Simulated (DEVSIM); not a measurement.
Device: abrupt In0.49Ga0.51P p-n junction, at 300 K.

```
layer (left to right)       material  thickness (μm)  Nd (cm⁻³)  Na (cm⁻³)  τn (s)  τp (s)
---------------------  -------------  --------------  ---------  ---------  ------  ------
1                      In0.49Ga0.51P           0.260          -       9e17  3.6e-9  3.6e-9
2                      In0.49Ga0.51P            1.80     2.5e14          -  3.6e-9  3.6e-9
```

Left contact: ohmic. Right contact: ohmic. Voltage is applied to the left contact. Recombination: SRH at mid-gap, radiative. Mobility is μmin + (μ − μmin)/(1 + (N/Nref)^α).

This is a model device: material constants are rounded textbook-type values typed into the input, and sizes, dopings and lifetimes were drawn at random. Values at 300 K.

```
parameter      In0.49Ga0.51P
-------------  -------------
gap (eV)                1.89
affinity (eV)              4
permittivity            11.8
Nc (cm⁻³)               9e17
Nv (cm⁻³)             1.3e19
μn (cm²/Vs)             1500
μp (cm²/Vs)               80
μn,min                   400
μp,min                    15
Nref,n                  2e16
Nref,p                1.5e17
αn                       0.7
αp                       0.8
B (cm³/s)              1e-10
```

Model (solved in DEVSIM): 1D drift-diffusion, Boltzmann statistics, complete ionisation; no tunnelling, impact ionisation, image-force lowering or self-heating.

The doping Nd of layer 2 was swept, all else fixed.

```json
[
 {"doping Nd of layer 2 (cm^-3)": "7.5e12", "largest field in the device at zero bias (V/cm)": "52000", "dark forward voltage at 100 A/cm² (V)": "2.239", "dark forward voltage at 1 A/cm² (V)": "1.367", "potential step across the device at zero bias (V)": "1.519"},
 {"doping Nd of layer 2 (cm^-3)": "2.5e13", "largest field in the device at zero bias (V/cm)": "52000", "dark forward voltage at 100 A/cm² (V)": "1.731", "dark forward voltage at 1 A/cm² (V)": "1.380", "potential step across the device at zero bias (V)": "1.550"},
 {"doping Nd of layer 2 (cm^-3)": "7.5e13", "largest field in the device at zero bias (V/cm)": "52000", "dark forward voltage at 100 A/cm² (V)": "…", "dark forward voltage at 1 A/cm² (V)": "…", "potential step across the device at zero bias (V)": "1.578"},
 {"doping Nd of layer 2 (cm^-3)": "2.5e14", "largest field in the device at zero bias (V/cm)": "52000", "dark forward voltage at 100 A/cm² (V)": "1.625", "dark forward voltage at 1 A/cm² (V)": "1.408", "potential step across the device at zero bias (V)": "1.609"},
 {"doping Nd of layer 2 (cm^-3)": "7.5e14", "largest field in the device at zero bias (V/cm)": "53000", "dark forward voltage at 100 A/cm² (V)": "1.622", "dark forward voltage at 1 A/cm² (V)": "1.426", "potential step across the device at zero bias (V)": "1.638"},
 {"doping Nd of layer 2 (cm^-3)": "2.5e15", "largest field in the device at zero bias (V/cm)": "59000", "dark forward voltage at 100 A/cm² (V)": "1.623", "dark forward voltage at 1 A/cm² (V)": "1.451", "potential step across the device at zero bias (V)": "1.669"},
 {"doping Nd of layer 2 (cm^-3)": "7.5e15", "largest field in the device at zero bias (V/cm)": "73000", "dark forward voltage at 100 A/cm² (V)": "1.628", "dark forward voltage at 1 A/cm² (V)": "1.476", "potential step across the device at zero bias (V)": "1.697"}
]
```

Complete the blanks.


- 7.5e13, dark forward voltage at 100 A/cm² (V): 1.641
- 7.5e13, dark forward voltage at 1 A/cm² (V): 1.392
